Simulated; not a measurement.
Start from CuAu (space group P4/mmm, No. 123; relaxed with 0.1 eV smearing).

```yaml
crystal:
  lattice:
    - [2.86941, 0.00000, 0.00000]
    - [0.00000, 2.86941, 0.00000]
    - [0.00000, 0.00000, 3.64523]
  atoms:
    - { symbol: Cu, position: [0.00000, 0.00000, 0.00000] }
    - { symbol: Au, position: [0.50000, 0.50000, 0.50000] }
```

Cartesian axes are those of the cell as printed.

Computed with DFT with PBE, PAW potentials and a 420 eV plane-wave cutoff, no SOC.

Strains are applied to the cell and any free atomic positions relax.

One change was made to it. Results:

| quantity | base | after |
|---|---|---|
| energy relative to the base (free energy F) | 0 meV/atom | +0.1 meV/atom |
| shortest interatomic distance | 2.727 Å | 2.722 Å |
| band gap | zero | zero |

Question: Which of these changes matches the shifts?
(A) tensor shear ε_xz = +0.29 %
(B) tensor shear ε_xz = +0.86 %
(C) tensor shear ε_xz = +1.14 %

Answer: A, tensor shear ε_xz = +0.29 %. For comparison, the shortest interatomic distance in the other runs: tensor shear ε_xz = +0.86 % gives 2.711 Å; tensor shear ε_xz = +1.14 % gives 2.706 Å.

Stability against distortions was not tested. The final runs are not spin-polarised.
